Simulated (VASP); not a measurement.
**GaSb: energy against volume**

GaSb (zinc blende, F-43m, 29.968 Å³/atom and stress up to 0.09 GPa in the relaxed cell, cube axes along x, y and z) under an equal strain ε along all three axes. PBE in VASP (plane waves, PAW), 480 eV, 10×10×10 Γ-centred mesh, Methfessel-Paxton smearing 0.10 eV; ions are relaxed, or left where forces stay under 0.02 eV/Å, within the symmetry of each cell. Against the start cell, which lies near the measured one, the relaxed cell differs by 5.6 % in volume; the values below rest on it.

Here V stands for volume and E for E less E0.

```csv
volume (Å³/atom),E less E0 (meV/atom),pressure (GPa)
27.351,?,?
28.205,17.58,3.23
28.639,9.99,2.36
29.078,4.57,1.56
29.521,1.28,0.79
29.968,0.00,0.09
30.420,0.64,-0.57
30.876,3.07,-1.17
31.337,7.21,-1.73
31.802,12.94,-2.24
```

### Question
Fit E against V with the third-order Birch-Murnaghan form, a cubic in V^(-2/3), and predict the withheld value at V = 27.351.

### Answer
With u = V^(-2/3) - 0.1037, the rows have u = 0.0042235, 0.0031304, 0.0020524, 0.0009918, -0.0000519, -0.0010811, -0.0020940, -0.0030930, -0.0040761. Least squares gives E = 0.031 + 389.8·u + 882416·u² + 2290795·u³. Residuals (row less fit): -0.010, 0.021, 0.002, -0.008, -0.013, 0.002, 0.007, 0.011, -0.008; standard error 0.014 (degrees of freedom: 5). Its minimum lies at u = -0.0002211, so V0 = (0.1034789)^(-3/2) = 30.04. There d²E/du² = 1762000 and d³E/du³ = 1.374e7, so B0 = (4/9) × 30.04^(-7/3) × 1762000 × 0.160218 = 44.7 GPa (the last factor turns the table's units into GPa). At the withheld row, u = 0.0064585, so E = 0.031 + 389.8 × 0.0064585 + 882416 × 0.0064585² + 2290795 × 0.0064585³ = 39.973 meV/atom. The calculation gives 39.99 meV/atom, 0.017 meV/atom above the prediction. The row lies outside the fitted rows, so this is an extrapolation. From the scatter of the fitted rows alone, a prediction at this place has a standard error of 0.069 meV/atom, so the miss is 0.2 times that.

This level leaves no gap over 0.05 eV at strain -1.50, -1.00, -0.50, 0.00, 0.50, 1.00, 1.50, 2.00 %. Spin-orbit coupling is left out, which can shift these values for the heavy elements here. Other structures, which can take over under pressure, weren't tried. The same form fitted to the pressure column gives B0' = 4.6. Rows are the converged runs of the series near zero and its far end; series whose fitted rows scatter by over a few per cent of the range, as at a crossing or softening among them, aren't shown in this form.
